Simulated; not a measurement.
**Response to strain in BaS**

Consider BaS in the rock salt structure (space group Fm-3m, No. 225; a = 6.331 Å). Axes: x, y, z lie along the cube axes.

Strains are applied to the cell and any free atomic positions relax; under biaxial strain the out-of-plane vector relaxes too.

Computed with PBEsol (PAW, no spin-orbit coupling).

```json
[
 {"biaxial strain, plane normal [111], relaxed out of plane (%)": "0", "out-of-plane strain (%)": "0.00"},
 {"biaxial strain, plane normal [111], relaxed out of plane (%)": "0.42", "out-of-plane strain (%)": "-0.41"},
 {"biaxial strain, plane normal [111], relaxed out of plane (%)": "0.83", "out-of-plane strain (%)": "-0.80"},
 {"biaxial strain, plane normal [111], relaxed out of plane (%)": "1.25", "out-of-plane strain (%)": "-1.22"},
 {"biaxial strain, plane normal [111], relaxed out of plane (%)": "1.67", "out-of-plane strain (%)": "?"},
 {"biaxial strain, plane normal [111], relaxed out of plane (%)": "2.08", "out-of-plane strain (%)": "-2.05"},
 {"biaxial strain, plane normal [111], relaxed out of plane (%)": "2.5", "out-of-plane strain (%)": "-2.47"}
]
```

**Question.** Fit ε⊥ = −νε + γε² (strains in %) to the rows shown and predict the withheld row.

**Answer.** Least squares on the printed values gives ν = 0.96 (the biaxial Poisson response) and γ = -0.011 (largest residual 0.01 %); this predicts -1.64 %, and the run gives -1.62 %, 0.02 higher.

Stability against distortions was not tested.
